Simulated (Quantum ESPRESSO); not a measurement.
Output of a Quantum ESPRESSO run (abridged):

```
     file Ni.pz-n-kjpaw_psl.1.0.0.UPF: wavefunction(s)  4S 3D renormalized
     file Sn.pz-dn-kjpaw_psl.1.0.0.UPF: wavefunction(s)  5S 5P 4D renormalized
     G-vector sticks info
     --------------------
     sticks:   dense  smooth     PW     G-vecs:    dense   smooth      PW
     Sum        5329    3049    823               256267   110947   15593

     bravais-lattice index     =            2
     lattice parameter (alat)  =      20.0295  a.u.
     unit-cell volume          =    2008.8557 (a.u.)^3
     number of atoms/cell      =           29
     number of atomic types    =            3
     number of electrons       =       260.00
     number of Kohn-Sham states=          156
     kinetic-energy cutoff     =      55.0000  Ry
     charge density cutoff     =     385.0000  Ry
     scf convergence threshold =      1.0E-10
     mixing beta               =       0.5000
     number of iterations used =            8  plain     mixing
     Exchange-correlation= SLA  PZ   NOGX NOGC
                           (   1   1   0   0   0   0   0)

     crystal axes: (cart. coord. in units of alat)
               a(1) = (  -0.500000   0.000000   0.500000 )
               a(2) = (   0.000000   0.500000   0.500000 )
               a(3) = (  -0.500000   0.500000   0.000000 )

     reciprocal axes: (cart. coord. in units 2 pi/alat)
               b(1) = ( -1.000000 -1.000000  1.000000 )
               b(2) = (  1.000000  1.000000  1.000000 )
               b(3) = ( -1.000000  1.000000 -1.000000 )

     ./Ni.pz-n-kjpaw_psl.1.0.0.UPF
     Pseudo is Projector augmented-wave + core cor, Zval = 10.0
     Shape of augmentation charge: PSQ
     Using radial grid of 1195 points,  6 beta functions with:
     Q(r) pseudized with 0 coefficients

     ./Sn.pz-dn-kjpaw_psl.1.0.0.UPF
     Pseudo is Projector augmented-wave + core cor, Zval = 14.0
     Shape of augmentation charge: PSQ
   [... lines left out ...]
         5        Ni     tau(   5) = (  0.6586800  0.0000000  0.0000000  )
         6        Ni     tau(   6) = (  0.3413200  0.0000000  0.0000000  )
   [... 18 lines left out ...]
        25        B      tau(  25) = (  0.2752400  0.2752400  0.7247600  )
        26        B      tau(  26) = (  0.2752400  0.7247600  0.7247600  )
        27        B      tau(  27) = (  0.7247600  0.2752400  0.2752400  )
        28        B      tau(  28) = (  0.7247600  0.2752400  0.7247600  )
        29        B      tau(  29) = (  0.2752400  0.7247600  0.2752400  )

     number of k points=     4  Marzari-Vanderbilt smearing, width (Ry)=  0.0100
                       cart. coord. in units 2pi/alat
        k(    1) = (   0.0000000   0.0000000   0.0000000), wk =   0.0740741
        k(    2) = (  -0.3333333   0.3333333  -0.3333333), wk =   0.5925926
        k(    3) = (   0.0000000   0.6666667   0.0000000), wk =   0.4444444
        k(    4) = (   0.6666667  -0.0000000   0.6666667), wk =   0.8888889

     Dense  grid:   256267 G-vectors     FFT dimensions: (  90,  90,  90)

     Smooth grid:   110947 G-vectors     FFT dimensions: (  72,  72,  72)

     Initial potential from superposition of free atoms

     starting charge     259.9914, renormalised to     260.0000
     Self-consistent Calculation

     iteration #  1     ecut=    55.00 Ry     beta= 0.50
     Davidson diagonalization with overlap

---- Real-time Memory Report at c_bands before calling an iterative solver
           941 MiB given to the printing process from OS
           401 MiB allocation reported by mallinfo(arena+hblkhd)
------------------
     ethr =  1.00E-02,  avg # of iterations =  2.0

     Threshold (ethr) on eigenvalues was too large:
     Diagonalizing with lowered threshold

     Davidson diagonalization with overlap

---- Real-time Memory Report at c_bands before calling an iterative solver
          1225 MiB given to the printing process from OS
           429 MiB allocation reported by mallinfo(arena+hblkhd)
------------------
     ethr =  7.92E-04,  avg # of iterations =  2.0

     total energy              =   -4975.81141789 Ry
     estimated scf accuracy    <       1.92373118 Ry

     iteration #  2     ecut=    55.00 Ry     beta= 0.50
     Davidson diagonalization with overlap

   [... lines left out ...]
------------------
     ethr =  7.40E-04,  avg # of iterations =  2.0

     total energy              =   -4976.48655997 Ry
     estimated scf accuracy    <       1.23595191 Ry

   [... 11 blocks of this kind left out ...]

     iteration # 15     ecut=    55.00 Ry     beta= 0.50
     Davidson diagonalization with overlap

---- Real-time Memory Report at c_bands before calling an iterative solver
          1294 MiB given to the printing process from OS
           481 MiB allocation reported by mallinfo(arena+hblkhd)
------------------
     ethr =  8.04E-13,  avg # of iterations =  2.0

     total energy              =   -4976.69032112 Ry
     estimated scf accuracy    <          3.0E-10 Ry

     iteration # 16     ecut=    55.00 Ry     beta= 0.50
     Davidson diagonalization with overlap

---- Real-time Memory Report at c_bands before calling an iterative solver
          1294 MiB given to the printing process from OS
           481 MiB allocation reported by mallinfo(arena+hblkhd)
------------------
     ethr =  1.14E-13,  avg # of iterations =  2.5
     End of self-consistent calculation

          k = 0.0000 0.0000 0.0000 ( 13803 PWs)   bands (ev):

    -7.1107  -7.1107  -7.1107  -7.0868  -7.0868  -6.8350  -6.8350  -6.8350
    -6.8332  -6.8332  -6.8332  -6.8000  -6.8000  -6.7972  -6.7972   2.4866
     5.1039   5.5404   5.5404   5.5404   5.6491   6.4141   6.5831   6.5831
   [... 17 lines left out ...]

     occupation numbers
     1.0000   1.0000   1.0000   1.0000   1.0000   1.0000   1.0000   1.0000
     1.0000   1.0000   1.0000   1.0000   1.0000   1.0000   1.0000   1.0000
     1.0000   1.0000   1.0000   1.0000   1.0000   1.0000   1.0000   1.0000
   [... 17 lines left out ...]

          k =-0.3333 0.3333-0.3333 ( 13863 PWs)   bands (ev):

    -7.1108  -7.1108  -7.1107  -7.0868  -7.0868  -6.8352  -6.8349  -6.8349
    -6.8336  -6.8336  -6.8334  -6.7992  -6.7992  -6.7981  -6.7981   2.8691
     4.1423   5.2379   5.6144   5.6144   5.7972   6.0459   6.0459   6.5630
   [... 17 lines left out ...]

     occupation numbers
     1.0000   1.0000   1.0000   1.0000   1.0000   1.0000   1.0000   1.0000
     1.0000   1.0000   1.0000   1.0000   1.0000   1.0000   1.0000   1.0000
     1.0000   1.0000   1.0000   1.0000   1.0000   1.0000   1.0000   1.0000
   [... 17 lines left out ...]

   [... 2 blocks of this kind left out ...]

     the Fermi energy is    14.5441 ev

!    total energy              =   -4976.69032112 Ry
     estimated scf accuracy    <          5.9E-11 Ry
     smearing contrib. (-TS)   =      -0.00241903 Ry
     internal energy E=F+TS    =   -4976.68790209 Ry

     The total energy is F=E-TS. E is the sum of the following terms:
     one-electron contribution =    -278.79635086 Ry
     hartree contribution      =     504.54383745 Ry
     xc contribution           =    -981.77008365 Ry
     ewald contribution        =   -1763.26895276 Ry
     one-center paw contrib.   =   -2457.39635227 Ry
      -> PAW hartree energy AE =    2053.75324935 Ry
      -> PAW hartree energy PS =   -2044.31388673 Ry
      -> PAW xc energy AE      =   -3448.58925152 Ry
      -> PAW xc energy PS      =     981.75353662 Ry
      -> total E_H with PAW    =     513.98320007 Ry
      -> total E_XC with PAW   =   -3448.60579854 Ry

     convergence has been achieved in  16 iterations

     Forces acting on atoms (cartesian axes, Ry/au):

     atom    1 type  1   force =    -0.00100802    0.00100802    0.00000000
     atom    2 type  1   force =     0.00100802   -0.00100802   -0.00000000
     atom    3 type  1   force =    -0.00100802   -0.00100802    0.00000000
     atom    4 type  1   force =     0.00100802    0.00100802    0.00000000
     atom    5 type  1   force =    -0.00100802   -0.00000000    0.00100802
     atom    6 type  1   force =     0.00100802    0.00000000   -0.00100802
   [... 18 lines left out ...]
     atom   25 type  3   force =     0.00000000    0.00000000    0.00162148
     atom   26 type  3   force =     0.00000000   -0.00162148    0.00000000
     atom   27 type  3   force =    -0.00000000    0.00162148   -0.00000000
     atom   28 type  3   force =     0.00162148    0.00000000   -0.00000000
     atom   29 type  3   force =    -0.00162148    0.00000000    0.00000000

     Total force =     0.006429     Total SCF correction =     0.000017

          total   stress  (Ry/bohr**3)                   (kbar)     P=      -92.85
  -0.00063117   0.00000000  -0.00000000          -92.85        0.00       -0.00
  -0.00000000  -0.00063117   0.00000000           -0.00      -92.85        0.00
  -0.00000000   0.00000000  -0.00063117           -0.00        0.00      -92.85

   JOB DONE.
```

**Question.** Write an input that gives this output.

**Answer.** Other spellings and defaults could give the same log, and not every line can be read from it. The input that was run (DFT, LDA (PZ), plane waves, PSlibrary PAW (LDA) pseudopotentials):

```fortran
&CONTROL
  calculation = 'scf'
  prefix = 'scf'
  outdir = './out'
  pseudo_dir = './'
  verbosity = 'high'
  tprnfor = .true.
  tstress = .true.
/
&SYSTEM
  ibrav = 2
  celldm(1) = 20.0294755360
  nat = 29
  ntyp = 3
  ecutwfc = 55
  ecutrho = 385
  occupations = 'smearing'
  smearing = 'marzari-vanderbilt'
  degauss = 0.0099958
/
&ELECTRONS
  conv_thr = 1.0d-10
  mixing_beta = 0.5
/
ATOMIC_SPECIES
Ni    58.6934  Ni.pz-n-kjpaw_psl.1.0.0.UPF
Sn   118.7100  Sn.pz-dn-kjpaw_psl.1.0.0.UPF
B     10.8100  B.pz-n-kjpaw_psl.1.0.0.UPF
ATOMIC_POSITIONS {alat}
Ni   -0.3293400000    0.3293400000    0.0000000000
Ni   -0.1706600000    0.1706600000    0.0000000000
Ni   -0.3293400000    0.1706600000    0.5000000000
Ni   -0.1706600000    0.3293400000    0.5000000000
Ni   -0.3293400000    0.0000000000    0.3293400000
Ni   -0.1706600000    0.0000000000    0.1706600000
Ni   -0.1706600000    0.5000000000    0.3293400000
Ni   -0.3293400000    0.5000000000    0.1706600000
Ni    0.0000000000    0.3293400000    0.3293400000
Ni    0.0000000000    0.1706600000    0.1706600000
Ni   -0.5000000000    0.3293400000    0.1706600000
Ni   -0.5000000000    0.1706600000    0.3293400000
Ni   -0.3855400000    0.6144600000    0.6144600000
Ni   -0.6144600000    0.3855400000    0.3855400000
Ni   -0.6144600000    0.6144600000    0.6144600000
Ni   -0.3855400000    0.3855400000    0.3855400000
Ni   -0.6144600000    0.3855400000    0.6144600000
Ni   -0.3855400000    0.6144600000    0.3855400000
Ni   -0.3855400000    0.3855400000    0.6144600000
Ni   -0.6144600000    0.6144600000    0.3855400000
Sn   -0.2500000000    0.2500000000    0.2500000000
Sn   -0.7500000000    0.7500000000    0.7500000000
Sn    0.0000000000    0.0000000000    0.0000000000
B    -0.5000000000    0.5000000000    0.7247600000
B    -0.5000000000    0.5000000000    0.2752400000
B    -0.5000000000    0.7247600000    0.5000000000
B    -0.5000000000    0.2752400000    0.5000000000
B    -0.7247600000    0.5000000000    0.5000000000
B    -0.2752400000    0.5000000000    0.5000000000
K_POINTS {automatic}
3 3 3  0 0 0
```

The starting cell comes from a database of computed structures (which also holds hypothetical and non-ambient phases and stackings), without a prior relaxation at this level. Its lattice was rescaled by a random factor within 2.5 % of one. Spin polarisation is off. With a pressure of about -9 GPa the cell is away from its equilibrium volume at this level.
